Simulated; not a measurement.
AgI (Fm-3m, No. 225, 2 atoms in the cell; start mp-22919; a measured phase of this formula has another space group) was calculated with PBEsol (plane waves, PAW).

Numerical settings: plane-wave cutoff 520 eV, 10×10×10 k mesh, Fermi–Dirac smearing 0.01 eV, no spin polarisation, scalar-relativistic PAW data made under PBE.

Cell (relaxed at this level):

AgI is modelled in the cubic space group Fm-3m (No. 225), the rock salt structure, Pearson symbol cF8. Cell: a = b = c = 5.9852 Å, α = β = γ = 90.00°. Ag on 4a is surrounded by 6 I at 2.993 Å (octahedral). I on 4b is coordinated by 6 Ag at 2.993 Å (octahedral). (Neighbours: up to the widest gap in distance over summed covalent radii, below 1.35, at either atom; cation-cation and far metal-metal contacts left out.)
(The calculation used a cell of 2 atoms; values per cell refer to that cell.)

Predict the band gap and bulk modulus.


band gap: 0.38 eV (on the SCF k mesh)
bulk modulus: 47.0 GPa

Note: the relaxation could not lower the start's symmetry, so the cell can be a saddle point above a distorted one; the bulk modulus is −V dP/dV from two relaxed cells at ±2 % in volume.

Spin–orbit coupling is not included; with these elements it can move the gap by several tenths of an eV or more.

Computed values are for the static lattice.

Cost on a shared machine: around 23 core-seconds (rough).

A start named mp-… is a Materials Project structure, which need not be a measured phase.
